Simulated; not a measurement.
Partial pair distribution functions of a relaxed model of amorphous Si$_{32}$N$_{40}$H$_{12}$, broadened by 0.06 Å; density 2.76 g/cm³. Computed with PBE, scalar-relativistic without spin-orbit coupling (plane waves to 420 eV, PAW). The usual formal charges leave 20 electrons over, so the level spacing at the Fermi energy parts defect or band states and needn't be the band gap.

The cell was made by melting and quenching with the CHGNet potential and then relaxed with DFT. N atoms were pushed apart under 1.9 Å during the dynamics, to hinder bonds among them. The hot cell started wider than the set density and was brought back towards it in steps. It is the lowest in DFT energy of 2 quenches. It is a model cell: composition and starting density were chosen by hand, and all elements were melted together. No dispersion term was used. Its density started from a set value of 2.76 and ended at 2.76 g/cm³. The simulated quench (nominally 500 K/ps over its main leg) is rapid and tends to freeze in more defects than a deposited or slowly cooled glass has. A cell of this size samples the disorder only roughly. The volume was free in the relaxation, at fixed shape. Stress components on the final sampling reach 2.6 GPa. On a 2×2×2 Γ-centred mesh force components of up to 0.16 eV/Å stay, since the relaxation ran on the zone centre alone.

```
r (Å)  g Si-N  g Si-Si  g N-N  g H-H
-----  ------  -------  -----  -----
1.40     0.00     0.00   0.00   0.00
1.50     0.02     0.00   0.00   0.53
1.60     1.09     0.00   0.00   4.45
1.70     7.62     0.00   0.00   2.82
1.80     8.22     0.00   0.00   3.06
1.90     2.34     0.00   0.00   2.17
2.00     0.49     0.00   0.00   1.00
2.10     0.06     0.01   0.00   2.79
2.20     0.01     0.20   0.00   2.26
2.30     0.06     0.39   0.01   2.36
2.40     0.04     0.60   0.21   1.67
2.50     0.00     0.83   0.43   2.17
2.60     0.01     0.48   1.56   0.89
2.70     0.11     0.84   2.84   0.03
2.80     0.27     1.50   3.32   0.02
2.90     0.41     2.16   3.44   0.53
3.00     0.48     3.38   2.55   1.74
3.10     0.60     2.94   1.65   1.34
3.20     0.93     1.98   1.05   0.84
3.30     1.24     0.99   0.70   1.15
3.40     1.25     0.85   0.71   0.47
3.50     1.35     0.78   0.59   1.08
3.60     1.33     0.29   0.51   1.58
3.70     1.25     0.40   0.38   0.32
3.80     1.00     0.59   0.40   0.26
3.90     1.06     0.56   0.54   0.75
4.00     1.06     0.48   0.53   0.83
4.10     1.42     0.21   0.56   1.54
4.20     1.45     0.59   0.56   1.21
4.30     1.51     0.93   0.76   1.03
4.40     1.68     1.00   0.77   0.61
4.50     1.47     1.09   1.01   0.12
4.60     1.11     0.88   1.27   0.32
4.70     0.75     0.99   1.23   0.36
4.80     0.70     1.26   1.09   0.97
```

Within 2.14 Å each Si has 3.53 N neighbours on average.
